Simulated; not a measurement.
Run on BaZrO3 (Pm-3m, 5 atoms in the cell): dielectric-response calculation.

Level of theory: PBE (plane waves, PAW).

```xyz
5
Lattice="4.2110 0.0000 0.0000 0.0000 4.2110 0.0000 0.0000 0.0000 4.2110" Properties=species:S:1:pos:R:3 pbc="T T T"
Ba     0.0000     0.0000     0.0000
Zr     2.1055     2.1055     2.1055
O      2.1055     0.0000     2.1055
O      0.0000     2.1055     2.1055
O      2.1055     2.1055     0.0000
```

Reference input (self-consistent single point, DFT, PBE, plane waves, default PAW files): basis.ecutwfc = 420 eV; kpoints.mp_grid.grid = 6 6 6; hamiltonian.xc = pbe; hamiltonian.pseudopotentials = {kind: paw} (the program's default PAW files); scf.occupations.method = fermi_dirac; scf.occupations.width = 0.05 eV. This run's input differs from it in these lines:

Input:
```diff
@@ -15,3 +15,3 @@
 kpoints:
-  mp_grid: { grid: [6, 6, 6] }
+  mp_grid: { grid: [4, 4, 4], shift: [0.5, 0.5, 0.5] }
 hamiltonian:
@@ -20,7 +20,4 @@
 scf:
-  occupations: { method: fermi_dirac, width: 0.05 }
-output:
-  forces: true
-  eigenvalues: true
-  stress: true
+  occupations: { method: fixed }
+dielectric: {}
```

Output (repeated stretches shortened):

```
SCF iter   1: F=—  HF=-11844.698834 eV  |F-HF|=—  |Δ(HF+E_count)|=         —  Δρ=1.07e-3  dr2=5.08e-4  ethr=1.77e-3  ⟨swp⟩=5.2  Hψ=658  notcnv=0  defer=14
all-band conjugate gradients solve this SCF's bands
preconditioner: auto → Resta (q_TF=auto, 2.459 Å⁻¹)
SCF iter   2: F=—  HF=-11844.698889 eV  |F-HF|=—  |Δ(HF+E_count)|=   5.47e-5  Δρ=4.39e-4  dr2=3.89e-5  ethr=1.27e-6  ⟨swp⟩=2.2  Hψ=332  notcnv=0  defer=17
   [... lines left out ...]
SCF iter   4: F=—  HF=-11844.699014 eV  |F-HF|=—  |Δ(HF+E_count)|=   2.91e-5  Δρ=3.31e-5  dr2=6.38e-7  ethr=2.46e-8  ⟨swp⟩=2.5  Hψ=268  notcnv=0  defer=11
SCF iter   5: F=—  HF=-11844.699014 eV  |F-HF|=—  |Δ(HF+E_count)|=   2.00e-7  Δρ=7.15e-6  dr2=1.26e-8  ethr=1.60e-9  ⟨swp⟩=2.0  Hψ=221  notcnv=0  defer=9
SCF iter   6: F=—  HF=-11844.699014 eV  |F-HF|=—  |Δ(HF+E_count)|=   3.72e-8  Δρ=8.29e-7  dr2=4.26e-10  ethr=3.16e-11  ⟨swp⟩=2.0  Hψ=257  notcnv=0  defer=9
SCF iter   7: F=-11844.699014 eV  HF=-11844.699014 eV  |F-HF|=2.91e-11  |Δ(HF+E_count)|=  7.49e-10  Δρ=1.88e-7  dr2=2.46e-11  ethr=1.00e-12  ⟨swp⟩=10.0  Hψ=669  notcnv=0
SCF 1 converged in 7 iterations: F = -11844.699014 eV  dr2 = 2.46e-11
DFPT response loops at Γ: preconditioner auto → none (the input reference at scf.mixing.eps_inf says where Resta's filter doesn't serve); β = 0.50 …
── the response to a field inside a basis, on 6×6×6 k-points: an SCF that follows is theirs, and a resumed run solves both again ──
Crystal: 5 atoms, lattice volume = 74.669 Å³
Bands: 21, of which v1, the nominal top of the filled ones, is band 20 counted from 1 (19 counted from 0)
k-points: 10 of 216
Initial density: handed on by an earlier stage of this run
Initial wavefunctions: pseudopotential atomic-orbital guess (no wavefunctions were taken with the density)
Eigensolver: Dense (10 Hₖ)
   [... lines left out ...]
Free energy (F): -11844.699014 eV
Fermi energy:    9.487898 eV
   [... lines left out ...]
         0.00000    0.00000   -2.00945
    site 4:
        -2.00945   -0.00000    0.00000
        -0.00000   -2.00945    0.00000
        -0.00000    0.00000   -4.83229
  Z* charge neutrality: 1.176e-2 e pre-enforcement
  solved inside a basis spanned on kpoints, on 6×6×6 k-points, its susceptibility summed on 8×8×8: ε∞ is read to err by 1.8e-2, Z* by 3.6e-2 e (field_mesh …
```

The run took 11 SCF iterations in all, over two SCFs.

Summary of the result:
- Free energy E − TS (on the zero of these files) = -11844.6990 eV
- Top of the valence band (on the code's own zero) = 9.49 eV
- Gap on the k-point mesh = 4.00 eV
- ε∞ with ions clamped, solved on 6×6×6 k-points with the susceptibility summed on 8×8×8 (xx, yy, zz) = 4.86, 4.86, 4.86
- Born charges from the same response calculation (mean of the diagonal, e) = Ba 2.75, Zr 6.10, O -2.95, O -2.95, O -2.95

The starting cell has typed, rounded lattice constants, without a prior relaxation at this level. Its lattice was rescaled by up to half a per cent. The shifted mesh holds neither R, where the valence band has its top, nor Γ, where the conduction band has its bottom. The gap read on it is therefore too wide: the reference input's 6×6×6 mesh, which holds both points, gives 3.21 eV.
